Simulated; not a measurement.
The program is run on AgGaS2 (I-42d, 8 atoms in the cell), and the run fails. The aim is a self-consistent single point with DFT, PBE, plane waves, default PAW files.

Cell that was meant: a = 6.5324 Å, b = 6.5324 Å, c = 6.5324 Å, α = 127.97°, β = 127.97°, γ = 76.68°.

Part of the input:

Input:
```yaml
kpoints:
  mp_grid: { grid: [6, 6, 6] }
hamiltonian:
  xc: pw91
  pseudopotentials: { kind: paw }
scf:
  occupations: { method: gaussian, width: 0.0037 Ry }
```

Output (repeated stretches shortened):

```
Error: YAML parse error: error: line 19 column 7: hamiltonian.xc: unknown variant `pw91`, expected one of `lda`, `lda-pw`, `pw92`, `pbe`, `pbesol`, `rpbe`, `revpbe`, `blyp`, `pbe0`, `revpbe0`, `b3lyp`, `b3lyp5`, `hse06`, `wpbeh`, `hiss`, `lc_wpbe`, `cam_b3lyp`, `hf`, `r2scan`, `r2scanh`, `r2scan0`, `r2scan50`
  --> <input>:19:7
   |
17 |   mp_grid: { grid: [6, 6, 6] }
18 | hamiltonian:
19 |   xc: pw91
   |       ^ hamiltonian.xc: unknown variant `pw91`, expected one of `lda`, `lda-pw`, `pw92`, `pbe`, `pbesol`, `rpbe`, `revpbe`, `blyp`, `pbe0`, `revpbe0`, [...]
20 |   pseudopotentials: { kind: paw }
21 | scf:
   |
```

### Question
From the messages shown, name the fault and mend the input.

### Answer
The fault is a value that the program does not know. The key takes a closed list of words, and `pw91` is not among them. PW91 is a functional of its own, not another name for PBE. Since the aim is PBE, the word to use is `pbe`. The program stopped before any SCF iteration.

An input that runs soundly differs in these lines (not the only fix; some lines may just follow from the change or write a value another way):
```diff
-  xc: pw91
+  xc: pbe
```

With that input, the run converged in 6 iterations: free energy E − TS (on the zero of these files) -26359.4142 eV; top of the valence band (on the code's own zero) 7.54 eV; gap on the k-point mesh 1.19 eV; pressure 3.79 GPa; largest force (vector length) 0.334 eV/Å (DFT, PBE, plane waves, default PAW files).

On the sound input: the starting cell has typed, rounded lattice constants, without a prior relaxation at this level. Its lattice was rescaled by a random factor within 2.5 % of one. With a pressure of about 4 GPa the cell is away from its equilibrium volume at this level. The program's pressure includes its estimate of the finite-basis (Pulay) stress.
